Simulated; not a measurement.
Levels about the gap of amorphous Zr20O41Be (62 atoms in a cell of 789 Å³, 5.24 g/cm³; zone centre alone, so wide bands show as single levels with stretches between that a denser mesh fills), at the geometry that PBE relaxed, where it gives -1.2 GPa on a denser mesh. The participation number counts the atoms over which a state spreads; weights are charges in smoothed Voronoi cells. The levels come from a single point, so bond lengths are those of that geometry. Method of the levels: PBE, scalar-relativistic without spin-orbit coupling. Sampling: the zone centre alone; Fermi-Dirac width 0.02 eV; no spin polarisation. At PBE the highest filled level spreads over about 11.5 of the 62 atoms, mostly O, so it is no state bound to a single atom.

It comes from a melt-quench run on a machine-learned potential (CHGNet), relaxed afterwards by DFT. O atoms were pushed apart under 1.9 Å during the dynamics, to hinder bonds among them. The hot cell started wider than the set density and was brought back towards it in steps. It is the lowest in DFT energy of 2 quenches. It is a model cell: composition and starting density were chosen by hand, and all elements were melted together. No dispersion term was used. Its density started from a set value of 5.24 and ended at 5.24 g/cm³. Cooling (nominally 380 K/ps over its main leg) ran many orders faster than in experiment, which tends to leave more defects and strain. Values belong to this one cell and scatter from quench to quench. The volume was held where the preparation left it and the shape relaxed, at a PBE pressure of -1.2 GPa (tension). Stress components on the final sampling reach 1.3 GPa. On a 2×2×2 Γ-centred mesh force components of up to 0.15 eV/Å stay, since the relaxation ran on the zone centre alone.

| E - E(highest filled), eV | filling | participation number | largest on | weight O | weight Zr | weight Be |
|---|---|---|---|---|---|---|
| -0.41 | filled | 21.6 | O, 3 neighbours | 0.93 | 0.07 | 0.00 |
| -0.37 | filled | 10.5 | O, 3 neighbours | 0.94 | 0.06 | 0.00 |
| -0.28 | filled | 12.3 | O, 3 neighbours | 0.94 | 0.06 | 0.00 |
| -0.22 | filled | 15.4 | O, 3 neighbours | 0.94 | 0.06 | 0.00 |
| -0.19 | filled | 20.3 | O, 3 neighbours | 0.95 | 0.05 | 0.00 |
| -0.14 | filled | 17.4 | O, 3 neighbours | 0.95 | 0.05 | 0.00 |
| 0.00 | filled | 11.5 | O, 3 neighbours | 0.95 | 0.05 | 0.00 |
| 3.52 | empty | 25.6 | Zr, 5 neighbours | 0.35 | 0.64 | 0.00 |
| 3.65 | empty | 16.3 | Zr, 6 neighbours | 0.35 | 0.64 | 0.00 |
| 3.67 | empty | 31.9 | Zr, 6 neighbours | 0.35 | 0.65 | 0.00 |
| 3.74 | empty | 16.0 | Zr, 7 neighbours | 0.33 | 0.67 | 0.00 |
| 3.77 | empty | 27.8 | Zr, 7 neighbours | 0.34 | 0.66 | 0.00 |
| 3.86 | empty | 26.0 | Zr, 7 neighbours | 0.34 | 0.66 | 0.00 |
| 3.90 | empty | 26.1 | Zr, 6 neighbours | 0.33 | 0.67 | 0.00 |

The least spread among these is the filled level at -0.37 eV, still over about 10.5 atoms. Its largest weight is on an O atom, which has 3 neighbours (Zr 1.97 Å, Zr 2.17 Å, Zr 2.42 Å).
